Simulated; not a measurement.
The starting structures come from a database of crystals and need not be the phases stable at ambient conditions.

Input:

```yaml
crystal:
  lattice:
    - [4.84693, 0.00000, 0.00000]
    - [0.00000, 7.08994, 0.00000]
    - [0.00000, 0.00000, 4.98540]
  atoms:
    - { symbol: Al, position: [0.74785, 0.39040, 0.03051] }
    - { symbol: Al, position: [0.25215, 0.60960, 0.96949] }
    - { symbol: Al, position: [0.75215, 0.10960, 0.53051] }
    - { symbol: Al, position: [0.24785, 0.89040, 0.46949] }
    - { symbol: Al, position: [0.75215, 0.89040, 0.96949] }
    - { symbol: Al, position: [0.24785, 0.10960, 0.03051] }
    - { symbol: Al, position: [0.74785, 0.60960, 0.46949] }
    - { symbol: Al, position: [0.25215, 0.39040, 0.53051] }
    - { symbol: O, position: [0.89298, 0.65400, 0.10198] }
    - { symbol: O, position: [0.10702, 0.34600, 0.89802] }
    - { symbol: O, position: [0.60702, 0.84600, 0.60198] }
    - { symbol: O, position: [0.39298, 0.15400, 0.39802] }
    - { symbol: O, position: [0.60702, 0.15400, 0.89802] }
    - { symbol: O, position: [0.39298, 0.84600, 0.10198] }
    - { symbol: O, position: [0.89298, 0.34600, 0.39802] }
    - { symbol: O, position: [0.10702, 0.65400, 0.60198] }
    - { symbol: O, position: [0.95060, 0.00000, 0.25000] }
    - { symbol: O, position: [0.04940, 0.00000, 0.75000] }
    - { symbol: O, position: [0.54940, 0.50000, 0.75000] }
    - { symbol: O, position: [0.45060, 0.50000, 0.25000] }
```

Space group of this cell: Pbcn. The cell is taken as given; by r2SCAN its mean pressure is -7.3 GPa.

The current runs along the normal of the first two printed vectors. All runs by the program, plane waves and PAW, without spin-orbit coupling; the base is r2SCAN.

| run | mean pressure (GPa) | gap (eV) | mid-gap κ (1/Å) |
|---|---|---|---|
| base | -7.3 | 6.20 | 0.376 |
| all lengths scaled by 0.98 | 8.6 | (withheld) | (withheld) |
| all lengths scaled by 1.02 | -19.5 | 5.49 | 0.346 |
| lda in place of r2scan | -12.1 | 5.28 | 0.346 |
| lengths across the current scaled by 0.98, ions clamped | 2.9 | (withheld) | (withheld) |
| lengths across the current scaled by 1.02, ions clamped | -15.7 | 5.70 | 0.358 |
| lengths along the current scaled by 0.97, ions clamped | 0.4 | 6.52 | 0.395 |
| lengths along the current scaled by 1.03, ions clamped | -13.6 | 5.81 | 0.358 |
| pbesol in place of r2scan | -5.4 | (withheld) | (withheld) |

Question: Complete the blanks.

Answer: 
- all lengths scaled by 0.98, gap (eV): 6.95
- all lengths scaled by 0.98, mid-gap κ (1/Å): 0.407
- lengths across the current scaled by 0.98, ions clamped, gap (eV): 6.68
- lengths across the current scaled by 0.98, ions clamped, mid-gap κ (1/Å): 0.394
- pbesol in place of r2scan, gap (eV): 5.23
- pbesol in place of r2scan, mid-gap κ (1/Å): 0.341
